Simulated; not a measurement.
Al (fcc), Σ17 (223) [1-10] symmetric tilt. One Li atom replaces one Al atom in a bicrystal of 32 atoms (one solute to 34 Å² of one boundary, a high coverage); atoms relaxed, cell held. Energies count from the site farthest from both boundaries, which lies only 3.9 Å away; negative means that the solute is drawn to the site. The cell is neutral. k-points: Γ-centred 3×11×2 mesh; occupations: Fermi-Dirac, 0.10 eV; spin polarisation not allowed. Spin-orbit coupling is left out.

Sites tried, by distance from the nearest boundary plane (Å): 0.05, 0.34, 0.89, 1.37.

### Question
Does Li segregate by the program with PBE, and with what energy at each site?

### Answer
0.05 Å: -0.04 eV; 0.34 Å: -0.03 eV; 0.89 Å: -0.04 eV; 1.37 Å: 0.01 eV. No site tried binds it by more than 0.05 eV.
